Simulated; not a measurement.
The reference is SnS2 in the CdI2 type structure (space group P-3m1, No. 164; a = 3.669 Å, c = 5.806 Å; layered, stacked along the Cartesian z axis). Axes: x lies along a and z along c of the hexagonal cell.

(Cell as relaxed with PBE-D3(BJ).)

Levels (PAW): PBE-D3(BJ) (420 eV, no SOC); r2SCAN+rVV10 (500 eV, scalar-relativistic without spin-orbit coupling).

Each level relaxes its own structure.

```csv
base,PBE-D3(BJ),r2SCAN+rVV10
volume per atom,22.57 Å³,23.07 Å³
lattice parameter a,6.934 bohr,6.918 bohr
band gap,1.27 eV,1.76 eV
```

The change: uniaxial strain ε_zz = +1.34 %, all other strain components held at zero, atoms relaxed at fixed cell.

| quantity | PBE-D3(BJ) | r2SCAN+rVV10 |
|---|---|---|
| smallest direct gap | 1.79 eV | … |
| gap character | indirect, K–Γ (80 % along) → L–M (33 % along) | … |
| largest internal atomic displacement | 0.018 Å | … |

**Question.** Predict the r2SCAN+rVV10 column.

**Answer.** 
- smallest direct gap, r2SCAN+rVV10: 2.21 eV
- gap character, r2SCAN+rVV10: indirect, k = (0.100, 0.100, 0) in the run's primitive reciprocal basis → L–M (33 % along)
- largest internal atomic displacement, r2SCAN+rVV10: 0.018 Å

PBE-D3(BJ)'s smallest direct gap lies 0.428 eV below r2SCAN+rVV10's; they disagree on the gap character; the two agree on the largest internal atomic displacement. Neither level is exact; r2SCAN+rVV10 is the comparison here, not a measurement.

Whether these cells are dynamically stable was not tested.
